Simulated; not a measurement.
Structures of equal composition on the (100) surface of rock-salt TiN: a layer of Pt, one atom over each N; a layer of Pt, one atom over each Ti. The slabs share one bottom face, and each structure is named by its start. These are constructed structures in small cells; real faces may alloy, dewet or reconstruct in larger ones, and not all known structures of the face are among them. Slabs of about 13 Å with all that they carry, Fermi-Dirac smearing of 0.1 eV. Bottom of the slabs: a bare face, its two planes held. Relaxed from the named starts with such symmetry as they have, on meshes of like density; energies extrapolated to zero smearing; no spin-orbit coupling, no U. Spin-polarised runs, if any, are marked in brackets, and their order is one that fits the cell; the others ran without spin.

Host crystal: rock-salt TiN, a metal or without a clear band gap (PBE).

The numbers are results of PBE (plane waves to 420 eV, PAW), not measurements.

Problem. Put the candidates in order of energy per 1x1 cell, lowest first, for PBE.

Solution. a layer of Pt, one atom over each Ti (0.000 eV), a layer of Pt, one atom over each N (0.244 eV)
